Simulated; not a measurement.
Start from CrPdO2 (space group R-3m, No. 166; a = 2.947 Å, c = 17.916 Å (hexagonal axes); ferromagnetic).

The values are results of PBEsol+U (U_eff on d states: Cr 3.70 eV), PAW, 420 eV (no spin-orbit coupling), not measurements.

For the base:

| Quantity | Value |
|---|---|
| Magnetic state | ferromagnetic |
| Volume per atom | 11.23 Å³ |
| Largest site moment | 2.5 μB |

One thing is altered: the two Cr moments start antiparallel in an 8-atom cell (cell doubled with q = (0, 1/2, 1/2) in the reciprocal basis of the base), and the cell is relaxed again.

Starting cell:

```
CELL_PARAMETERS angstrom
     -1.47363     2.55241     0.00000
     -4.42090    -2.55241     0.00000
      1.47363     0.85080     5.97185
ATOMIC_POSITIONS crystal
  Cr 0.00000 0.50000 0.50000
  Cr 0.50000 0.00000 0.50000
  Pd 0.00000 0.00000 0.00000
  Pd 0.50000 0.50000 0.00000
  O  0.00000 0.88913 0.66740
  O  0.50000 0.38913 0.66740
  O  0.00000 0.11087 0.33260
  O  0.50000 0.61087 0.33260
```
Both runs started spin-polarised; the base ended ferromagnetic.

Question: What happens to the energy relative to the base?

Answer: The energy per atom is the same to within 0.01 eV. The two runs used unlike k-meshes, so this is too coarse to tell which magnetic order is lower.

Question: Predict the new magnetic state.

Answer: The magnetic state changes from ferromagnetic to antiferromagnetic (moments cancel).

Question: Estimate the effect on the volume per atom.

Answer: The volume per atom shrinks by 0.08 Å³ to 11.15 Å³.

Question: Predict the new largest site moment.

Answer: The largest site moment is nearly the same (2.4 μB, against 2.5 μB in the base).

The magnetic state is the one reached from the starting moments; lower states were not searched for. The k-mesh was thinned below the usual density for a cell of low symmetry. Each relaxation kept the symmetry of its starting cell and moments together: the base stayed in R-3m, while the antiparallel order let the cell distort to C2/m. Stability was not tested.
